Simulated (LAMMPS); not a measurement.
Melts of Cu (fcc) with 90 % of Cu sites Ni cooled to 300 K at several rates.

Computed with classical MD, pair style eam/alloy, file CuNi.eam.alloy; code LAMMPS.

```tsv
cooling rate (K/s)	state	density	coordination number of Cu by Ni	rough cost
1e+12	crystallised	8.70 g/cm³ (one sample)	11.0 (counted to 3.06 Å)	2.2 core-hours
1e+13	glass	8.51 g/cm³ (one sample)	12.4 (counted to 3.30 Å)	20 core-minutes
1e+14	glass	8.50 g/cm³ (one sample)	12.5 (counted to 3.30 Å)	6 core-minutes
```

Costs are rough and include melting and analysis.

Caution (row 1e+12): the cell keeps the atom count and shape of the starting crystal, which eases freezing.
